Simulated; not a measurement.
## Spinel CdAl₂O₄

Computed with RPBE (plane waves, PAW).

Settings: plane-wave cutoff 520 eV, 8×8×8 k mesh, Fermi–Dirac smearing 0.01 eV, scalar-relativistic PAW data made under PBE.

Cell (relaxed at this level):

```
CELL_PARAMETERS angstrom
      0.00000     4.26872     4.26872
      4.26872     0.00000     4.26872
      4.26872     4.26872     0.00000
ATOMIC_POSITIONS crystal
  Al 0.62500 0.12500 0.62500
  Al 0.12500 0.62500 0.62500
  Al 0.62500 0.62500 0.12500
  Al 0.62500 0.62500 0.62500
  Cd 0.00000 0.00000 0.00000
  Cd 0.25000 0.25000 0.25000
  O  0.39524 0.81429 0.39524
  O  0.43571 0.85476 0.85476
  O  0.39524 0.39524 0.81429
  O  0.85476 0.43571 0.85476
  O  0.39524 0.39524 0.39524
  O  0.85476 0.85476 0.85476
  O  0.81429 0.39524 0.39524
  O  0.85476 0.85476 0.43571
```

```json
{
  "bulk_modulus": "162 GPa",
  "band_gap": "2.66 eV",
  "pressure derivative B′ of the bulk modulus": "4.3"
}
```

Note: the volume lies 7 % above that of the published cell.

Spin–orbit coupling is not included.

The computed numbers hold no vibrational or temperature effects.

Cost on a shared machine: roughly 8 core-minutes.
